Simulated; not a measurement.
Cell and atoms of liquid or glassy (it is in mid-quench) silicon nitride (Si48N64): The frame is taken from the quench, at a set temperature of 1485 K (mean kinetic temperature of the ramp that ends there 1949 K), run with the CHGNet potential and a short-range wall. N atoms were pushed apart under 1.9 Å during the dynamics, to hinder bonds among them. The volume is set by the preparation, not predicted. It is a model cell: composition and starting density were chosen by hand, and all elements were melted together. Levels lie close to the Fermi energy in this frame, and no moments were tried. The stretch lasted under a few ps.

```xyz
112
Lattice="11.0949 0.0000 0.0000 0.0000 11.0949 0.0000 0.0000 0.0000 11.0949" Properties=species:S:1:pos:R:3 pbc="T T T"
Si     0.0832     6.1140     1.6183
Si     7.3526     0.5299     3.3045
Si     5.9932     2.0636     1.4428
Si     8.6598     0.7791     9.8032
Si     4.0130     9.4911     7.8891
Si    10.6905     2.2374    10.2314
Si     6.3429    10.0446     5.8904
Si     8.1576     6.8537    11.0220
Si     5.0956     0.7651     7.4251
Si    10.2393     2.9311     6.4252
Si     1.6335    11.0945     3.3919
Si     2.6031     1.7181     5.5540
Si     1.6603     3.1093     8.8531
Si     0.4156     5.5630     9.3871
Si     5.1631     5.5756     6.9210
Si     1.8193     7.0626    10.8953
Si     1.8761     4.4206     6.4817
Si     7.7049     3.5825    10.7097
Si     7.8399     1.2366     6.6954
Si     4.5641     1.0579    10.9562
Si     8.0765     8.7597     9.6244
Si    10.5071     0.5521     1.2651
Si     8.4487     5.4890     6.0091
Si     1.6973    10.1592     6.7642
Si     6.8864     3.3860     7.5638
Si     3.5059     5.3505     8.5618
Si     3.6990     9.1873    10.8775
Si     9.3626     6.6317     4.1181
Si     4.4161     6.3172     3.9021
Si     9.8310    10.3084     7.3695
Si     4.4672     0.9488     4.0522
Si     2.4000     0.3939     9.4724
Si     2.1488     7.9962     2.4662
Si     5.2902     7.0685     9.7711
Si     6.6723    10.2528     0.4905
Si     6.5742     7.2241     4.7686
Si     6.0328     8.1286     1.7571
Si    10.5869     8.5759     0.4863
Si     2.5586     4.2936     3.6319
Si     0.0690     3.4812     2.1391
Si    10.7109     8.4282     8.6592
Si    10.7998     6.0173     6.8747
Si     3.2677     9.1767     4.7200
Si     8.6274     9.1667     2.4290
Si     8.7775     4.5103     1.7108
Si     4.6956     3.0878     9.7702
Si     8.9034     8.7041     5.7119
Si     9.7262     1.9103     3.9564
N      7.1889     8.4702     5.9221
N      0.0539     0.8338     2.8838
N     10.5154     1.6436     5.3189
N      2.8597     1.1338     3.5301
N      0.7506     8.4759    10.1954
N      4.0662     4.9285     3.1387
N      9.1743    10.3880     5.9186
N      0.0742     3.7763     9.2301
N      0.5643     7.6404     2.0088
N      4.7495     2.6710     0.3598
N      5.4729     9.0979     0.4421
N      7.1545    10.0014     2.1328
N      4.8761     6.2977     8.4524
N      0.3151     5.8908     0.0374
N      9.7591     9.9387     1.2165
N      9.7254     3.5301     3.1612
N      8.7079     2.4043    10.0191
N      8.3397     5.0818     0.1930
N      6.2683     1.9937     7.1973
N      8.6029     2.8101     6.8622
N      3.1145     3.8036     9.4128
N     10.8791     2.6350     0.7863
N      9.5561     5.9388     2.5296
N      7.0061     4.9907     7.0422
N      3.1650     7.9523     0.7878
N      9.9018     4.6732     6.2101
N      4.9549    10.2420     4.7292
N      7.2323     0.2610     5.2400
N      4.1885     1.3924     8.8709
N      0.2624     9.3802     7.3869
N      8.5324     0.3173     8.1704
N      2.0481     6.3299     9.3195
N      1.0419     5.6280     5.8849
N      2.3706     3.4544     4.9461
N      9.1955     8.8521     8.2266
N      2.4034    10.3780     8.2631
N      2.4505     9.6406     3.1159
N      2.9325     9.0018     6.4083
N      9.0513     8.3572     3.8769
N      7.6851     7.7054     1.4368
N      3.0176     7.4427     3.8656
N      5.6126     7.8108     3.2848
N      1.3580     1.6989     9.7011
N      6.1637     0.7040     0.3837
N      7.0132     7.5202     9.8186
N     10.4032     6.5086     8.4418
N      4.3536     8.6638     9.4180
N      4.3496     1.1836     5.8337
N     10.4010     0.6408    10.6749
N      7.6352    10.3121    10.0688
N      6.3964     3.6466     9.5195
N      7.9555     6.0526     4.6368
N      5.1545     6.5678     5.6066
N      8.7728     1.0299     2.6612
N      5.8216     1.2257     2.9900
N      1.2126     2.8958     7.1475
N      1.5166     0.3386     5.7961
N      3.5679     4.7812     6.7697
N      3.0917     0.0181    10.9786
N      1.2943     4.5966     2.5325
N      5.5373    10.1446     7.4407
N      9.2811     7.8826    10.6207
N      7.3719     3.3227     1.3293
N      9.5969     7.0269     5.8795
```

The numbers are results of PBE, scalar-relativistic without spin-orbit coupling (plane waves to 420 eV, PAW), not measurements. Sampling: the zone centre alone; Fermi-Dirac width 0.1 eV; no spin polarisation. One k-point is coarse where levels lie close to the Fermi energy, as here: forces can move by some tenths of an eV/Å on a denser mesh.

Task: What static pressure (without the ions' kinetic part) does the frame have on this sampling and cutoff?

Result: 0.98 GPa

Task: Which atoms bear the largest forces, and how large is the r.m.s. force component?

Result: N100 (9.47 eV/Å along [-0.88, -0.08, -0.46]), Si25 (7.06 eV/Å along [0.70, 0.50, 0.50]), Si34 (6.43 eV/Å along [0.39, 0.72, 0.58]), Si23 (6.24 eV/Å along [-0.12, -0.40, 0.91]), Si17 (6.08 eV/Å along [0.49, -0.62, -0.61]), Si48 (6.06 eV/Å along [0.07, -0.12, -0.99]), Si8 (5.89 eV/Å along [-0.66, -0.53, 0.53]), N90 (5.82 eV/Å along [-0.09, -0.70, 0.71]). The r.m.s. component is 2.13 eV/Å.
